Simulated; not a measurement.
# TlBiS2, response to strain

Take TlBiS2 (space group R-3m, No. 166; a = 4.157 Å, c = 22.334 Å (hexagonal axes)) as the base. Axes: x lies along a and z along c of the hexagonal cell.

Strains are applied to the cell and any free atomic positions relax; under biaxial strain the out-of-plane vector relaxes too.

Computed with an electronic-structure code, PBE, PAW, cutoff 420 eV, spin-orbit coupling left out.

Notes on the quantities. pressure: mean of the normal stresses, compression positive.

| change | out-of-plane strain | pressure | band gap | gap character |
|---|---|---|---|---|
| base | – | 0.0 kbar | 0.50 eV | direct at Γ |
| biaxial strain −3.00 %, plane normal [001], relaxed out of plane | +2.87 % | 15.7 kbar | 0.28 eV | indirect, Γ → F |
| biaxial strain −2.40 %, plane normal [001], relaxed out of plane | +2.31 % | 12.4 kbar | 0.36 eV | indirect, Γ → F |
| biaxial strain −1.80 %, plane normal [001], relaxed out of plane | +1.74 % | 9.1 kbar | 0.45 eV | indirect, Γ → F |
| biaxial strain −1.20 %, plane normal [001], relaxed out of plane | +1.15 % | 6.0 kbar | 0.52 eV | indirect, Γ → F |
| biaxial strain −0.60 %, plane normal [001], relaxed out of plane | +0.58 % | 3.0 kbar | 0.53 eV | direct at Γ |

With Bi and Tl present, leaving out spin-orbit coupling can change the band edges. Stability against distortions was not tested. A zero or small gap of TlBiS2 under biaxial strain −3.00 %, plane normal [001], relaxed out of plane can be the functional's error rather than a property of the material.
